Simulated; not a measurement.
A self-consistent single point of CdGeAs₂ (I-42d, 8 atoms in the cell) with the unnamed code.

Method of the run: LDA (PW92) with spin-orbit coupling, PAW files made with PBE (plane waves; the unnamed code).

```yaml
crystal:
  lattice:
    - [-3.02743, 3.02743, 5.73736]
    - [3.02743, -3.02743, 5.73736]
    - [3.02743, 3.02743, -5.73736]
  atoms:
    - { symbol: Cd, position: [0.25000, 0.75000, 0.50000] }
    - { symbol: Cd, position: [0.50000, 0.50000, 0.00000] }
    - { symbol: Ge, position: [0.00000, 0.00000, 0.00000] }
    - { symbol: Ge, position: [0.75000, 0.25000, 0.50000] }
    - { symbol: As, position: [0.87500, 0.34622, 0.97122] }
    - { symbol: As, position: [0.65378, 0.62500, 0.52878] }
    - { symbol: As, position: [0.37500, 0.90378, 0.02878] }
    - { symbol: As, position: [0.09622, 0.12500, 0.47122] }
```

Reference input (self-consistent single point, DFT, PBEsol, plane waves, PAW files made with PBE): kpoints.mp_grid.grid = 5 5 5; hamiltonian.xc = pbesol; hamiltonian.pseudopotentials = {kind: paw} (the program's default PAW files); scf.occupations.method = methfessel_paxton; scf.occupations.width = 0.1 eV. This run's input differs from it in these lines:

Unnamed-code input:
```diff
@@ -19,6 +19,9 @@
 hamiltonian:
-  xc: pbesol
+  xc: lda
   pseudopotentials:
     paw: { folder: ./paw }
-    kind: paw
+    kind: paw_fr
+magnetization:
+  noncollinear: true
+  spin_orbit: true
 scf:
```

Output (repeated stretches shortened):

```
SCF iter   1: F=—  HF=-43768.753396 eV  |F-HF|=—  |Δ(HF+E_count)|=         —  Δρ=3.16e-2  dr2=2.31e0  dr2_m=0.00e0 (ungated)  ethr=3.10e-3  |M|=0.00e0 ∫|m|=0.00e0 μB  |m|>n=0.0e0 m-floor=0.0e0 τ_xc=0.0e0  β_m=0.30  ⟨swp⟩=7.0  Hψ=12708  notcnv=0  defer=59
all-band conjugate gradients solve this SCF's bands
preconditioner: auto → Resta (q_TF=auto, 2.512 Å⁻¹)
   [... lines left out ...]
SCF iter   8: F=—  HF=-43768.067018 eV  |F-HF|=—  |Δ(HF+E_count)|=   2.69e-5  S|Δr|=    0.00e0  Δρ=1.83e-5  dr2=5.47e-7  dr2_m=0.00e0 (ungated)  ethr=3.75e-9  |M|=0.00e0 ∫|m|=0.00e0 μB  |m|>n=0.0e0 m-floor=0.0e0 τ_xc=0.0e0  β_m=0.78  ⟨swp⟩=2.0  [...]
SCF iter   9: F=-43768.067018 eV  HF=-43768.067018 eV  |F-HF|=3.22e-8  |Δ(HF+E_count)|=   1.27e-7  S|Δr|=    0.00e0  Δρ=5.18e-6  dr2=4.50e-8  dr2_m=0.00e0 (ungated)  ethr=7.81e-11  |M|=0.00e0 ∫|m|=0.00e0 μB  |m|>n=0.0e0 m-floor=0.0e0 τ_xc=0.0e0  [...]
SCF 1 converged in 9 iterations: F = -43768.067018 eV  dr2 = 4.50e-8
Stability not checked (fill_not_monotonic)
Magnetization: |M| = 0.0000 μB,  M = (+0.0000, +0.0000, +0.0000) μB
Absolute magnetization: 0.0000 μB (∫|m|)
  site 0: m = (+0.0000, +0.0000, +0.0000) μB, |m| = 0.0000 μB  (R = 1.11 Å)
  site 1: m = (+0.0000, +0.0000, +0.0000) μB, |m| = 0.0000 μB  (R = 1.11 Å)
  site 2: m = (+0.0000, +0.0000, +0.0000) μB, |m| = 0.0000 μB  (R = 1.02 Å)
  site 3: m = (+0.0000, +0.0000, +0.0000) μB, |m| = 0.0000 μB  (R = 1.02 Å)
  site 4: m = (+0.0000, +0.0000, +0.0000) μB, |m| = 0.0000 μB  (R = 1.02 Å)
   [... lines left out ...]
Free energy (F): -43768.067018 eV
Fermi energy:    7.461750 eV
   [... lines left out ...]
  atom   8  As     0.00000000     0.18573317     0.00000000
--- Stress (GPa, compression-positive) ---
       -4.572992       0.000000       0.000000
        0.000000      -4.572992      -0.000000
        0.000000      -0.000000      -4.196590
  P = ⅓ Tr σ = -4.4475 GPa (-44.475 kbar)
  The stress holds the Pulay correction. Without it, at fixed plane waves, as pw.x and ABINIT print it: P = -4.4883 GPa
```

The run converged in 9 iterations. Against the reference run the pressure goes from -2.73 to -4.45 GPa and the largest force goes from 0.136 to 0.186 eV/Å.

The starting cell comes from a database of computed structures (which also holds hypothetical and non-ambient phases and stackings), without a prior relaxation at this level. Its lattice was rescaled by a random factor within 2.5 % of one. With a pressure of about -4 GPa the cell is away from its equilibrium volume at this level. The unnamed code's pressure includes its estimate of the finite-basis (Pulay) stress. A gap is left out here, as mesh or smearing make it unsure.

Cost on one core of a shared machine: roughly 2 min.
